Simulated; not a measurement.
The reference is ZnSnP2 in the chalcopyrite structure (space group I-42d, No. 122; a = 5.702 Å, c = 11.436 Å).

(Cell as relaxed with PBE.)

Levels (PAW): PBE (420 eV, no SOC); r2SCAN (500 eV, no spin-orbit coupling).

Each level relaxes its own structure.

```csv
base,PBE,r2SCAN
volume per atom,23.24 Å³,22.60 Å³
lattice parameter a,5.702 Å,5.650 Å
band gap,0.68 eV,1.25 eV
```

It is then changed as follows: hydrostatic tension (pressure −2 GPa).

| quantity | PBE | r2SCAN |
|---|---|---|
| valence-band top at Γ (three highest levels, from the VBM) | 0.00, -0.01, -0.01 eV | … |
| shortest interatomic distance | 2.432 Å | … |
| band gap | 0.52 eV | … |

**Question.** Given the PBE results, estimate those of r2SCAN.

**Answer.** 
- valence-band top at Γ (three highest levels, from the VBM), r2SCAN: 0.00, 0.00, 0.00 eV
- shortest interatomic distance, r2SCAN: 2.407 Å
- band gap, r2SCAN: 1.10 eV

PBE's shortest interatomic distance lies 0.025 Å above r2SCAN's (1.0 %); PBE's band gap lies 0.58 eV below r2SCAN's. Neither level is exact; r2SCAN is the comparison here, not a measurement.

Load acts through the strain it causes; cell and atoms are relaxed under it. No phonon test of stability was made.
